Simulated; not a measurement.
β-phase GaSe (model structure), treated with rVV10 (plane waves, PAW).

Rigid layers of the crystal as relaxed at this level are moved apart or together:

```csv
run,k mesh,layer repeat (Å),energy against free layers (meV/Å²),gap on the mesh (eV)
1,12×12×4,7.675,-15.78,0.118
2,12×12×4,7.825,-18.24,0.208
3,12×12×2,7.975,-19.19,0.315
4,12×12×2,8.175,-19.08,0.465
5,12×12×2,8.475,-17.21,0.680
6,12×12×2,8.975,-12.89,0.965
7,12×12×2,9.975,-6.43,1.306
8,12×12×2,11.975,-1.95,1.539
```

The lowest energy of these points lies at a layer repeat of 7.97 Å.

Spin–orbit coupling is not included.

A model structure was made by putting elements into a prototype or built by hand; it is no filed structure, need not be a known phase, and can be a saddle point held by its symmetry.

The program is a first-principles code.
